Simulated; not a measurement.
Base system: C in the diamond structure (space group Fd-3m, No. 227; a = 3.5603 Å). Axes: x, y, z lie along the cube axes.

The values are results of r2SCAN, without spin-orbit coupling, earlier PAW set, not measurements.

Before the change:

| Property | Result |
|---|---|
| Shortest interatomic distance | 154.2 pm |
| Valence-band top at Γ | 0.00, 0.00, 0.00 eV |

Modification: a pure shear with ε_xy = ε_yx = 0.0083, atoms relaxed at fixed cell.

Task: What happens to the energy relative to the base, shortest interatomic distance, hole mass and valence-band top at Γ?

Result: The energy goes up by 2.8 meV/atom; the shortest interatomic distance falls by 0.8 pm (154.2 pm → 153.4 pm); the hole mass (principal values) comes out as 0.20, 0.30, 1.9 mₑ (at Γ); the valence-band top at Γ (three highest levels, from the VBM) goes from 0.00, 0.00, 0.00 eV to 0.00, -0.02, -0.03 eV.

The levels and masses belong to the bands next to the band gap. The cells carry an imposed strain or load. Effective masses come from finite differences of ±0.01 Å⁻¹. Whether these cells are dynamically stable was not tested.
